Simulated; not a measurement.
Start from Mg in the hcp (Mg type) structure (space group P6_3/mmc, No. 194; a = 3.167 Å, c = 5.189 Å).

All numbers come from PBEsol, PAW, 420 eV (scalar-relativistic without spin-orbit coupling).

Before the change:

* **Lattice parameter a**: 3.167 Å
* **Band gap**: zero

Now apply this change: Al takes the place of Mg on all its sites; the structure is relaxed again.

How does this affect the lattice parameter a and band gap?

The lattice parameter a decreases by 0.3393 Å to 2.827 Å; the band gap stays zero.

The k-meshes were 17 × 17 × 9 for Mg and 19 × 19 × 10 for Al. The c/a ratio is sensitive to the mesh and was not shown to be converged, so the length c given for Mg is approximate. No phonon test of stability was made. For Al in this form, whether it has been made was not checked. This is not the structure that Al has at room temperature and ambient pressure.
